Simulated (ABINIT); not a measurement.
Worked example: self-consistent single point of the (111) slab of WC (cut from a parent of space group no. 187; 8 atoms in the cell) in ABINIT.

Level of theory: PBE, PAW (JTH v2.0 PBE PAW) (plane waves; ABINIT).

The change in words: lattice scaled in the plane by 0.98. Reference geometry:
```
WC
1.0
    4.06927     0.00000     0.00000
    0.93552     3.96028     0.00000
    0.00000     0.00000    14.54020
W C
4 4
Direct
  0.41605   0.41605   0.38848
  0.81170   0.81170   0.47770
  0.20734   0.20734   0.56691
  0.60298   0.60298   0.65613
  0.88490   0.55157   0.34387
  0.28054   0.94721   0.43309
  0.67618   0.34285   0.52230
  0.07182   0.73849   0.61152
```

Reference input (self-consistent single point, DFT, PBE, plane waves, PAW (JTH v2.0 PBE PAW)): pseudos = [W.GGA_PBE-JTH.xml, C.GGA_PBE-JTH.xml]; ecut = 42 Ry; pawecutdg = 84 Ry; pawxcdev = 0; occopt = 3; tsmear = 0.05 eV; ngkpt = 5 5 1; nshiftk = 1; shiftk = 0 0 0; potentials = JTH v2.0 PBE PAW; nband = 46; kptopt = 1. This run's input differs from it in these lines:

```diff
@@ -3,6 +3,6 @@
 pseudos "W.GGA_PBE-JTH.xml, C.GGA_PBE-JTH.xml"
-acell 4.0692720000 4.0692731128 14.5402000000 Angstrom
+acell 3.9878870000 3.9878872754 14.5402000000 Angstrom
 rprim
          1.0000000000    0.0000000000    0.0000000000
-         0.2298985529    0.9732145988    0.0000000000
+         0.2298986748    0.9732145700    0.0000000000
          0.0000000000    0.0000000000    1.0000000000
```

Output (repeated stretches shortened):

```
--- !BeginCycle
solver: {iscf: 17, nstep: 50, nline: 4, wfoptalg: 10, }
tolerances: {tolvrs: 1.00E-08, }
...

     iter   Etot(hartree)      deltaE(h)  residm     nres2
 ETOT  1  -294.70181612666    -2.947E+02 1.410E+00 2.092E+01
 ETOT  2  -298.90913984945    -4.207E+00 1.668E-02 7.798E+00
 ETOT  3  -298.87673819087     3.240E-02 9.911E-03 7.375E+00
 ETOT  4  -298.89326721556    -1.653E-02 2.783E-02 1.589E+01
 ETOT  5  -298.84744267898     4.582E-02 2.408E-03 1.589E+00
   [... 18 lines left out ...]
 ETOT 24  -298.83186768590    -1.258E-07 1.420E-05 8.965E-08
 ETOT 25  -298.83186772219    -3.629E-08 1.117E-05 4.483E-08
 ETOT 26  -298.83186774162    -1.943E-08 1.332E-05 2.195E-08
 ETOT 27  -298.83186775201    -1.039E-08 1.335E-05 9.784E-09
 At SCF step   27       nres2   =  9.78E-09 < tolvrs=  1.00E-08 =>converged.

 Cartesian components of stress tensor (hartree/bohr^3)
  sigma(1 1)=  1.23464118E-04  sigma(3 2)= -1.69690880E-05
  sigma(2 2)=  7.47071797E-05  sigma(3 1)= -3.58630558E-05
  sigma(3 3)=  1.11923571E-04  sigma(2 1)=  4.75509687E-05

 ----iterations are completed or convergence reached----

 reduced coordinates (array xred) for    8 atoms
       0.416053000000      0.416053000000      0.388482000000
       0.811695000000      0.811695000000      0.477696000000
       0.207337000000      0.207337000000      0.566911000000
       0.602978000000      0.602978000000      0.656126000000
       0.884899000000      0.551566000000      0.343874000000
       0.280541000000      0.947208000000      0.433089000000
   [... lines left out ...]
 Fermi (or HOMO) energy (hartree) =   0.03939   Average Vxc (hartree)=  -0.24275
   [... lines left out ...]
'-kT*entropy'       : -1.88575622080829E-03
total_energy        : -2.98831865204656E+02
total_energy_eV     : -8.13162859368368E+03
...

-Cartesian components of stress tensor (GPa)         [Pressure= -3.0411E+00 GPa]
- sigma(1 1)=  3.63243915E+00  sigma(3 2)= -4.99247722E-01
- sigma(2 2)=  2.19796074E+00  sigma(3 1)= -1.05512735E+00
- sigma(3 3)=  3.29290458E+00  sigma(2 1)=  1.39899756E+00

 Calculation completed.
```

The run converged in 27 iterations. Against the reference run the free energy falls by 41.4 meV/atom and the largest force goes from 2.868 to 2.262 eV/Å.

The starting cell comes from a database of computed structures (which also holds hypothetical and non-ambient phases and stackings), without a prior relaxation at this level. The slab is cut from that crystal, and its faces are unrelaxed. Its lattice was rescaled in the plane by a random factor within 2.5 % of one. For this run, on top of that: lattice scaled in the plane by 0.98. Spin polarisation is off. The two faces of this cut differ, and no dipole correction was used. Forces in this geometry exceed 1 eV/Å.

Cost on one core of a shared machine: roughly 5 min.
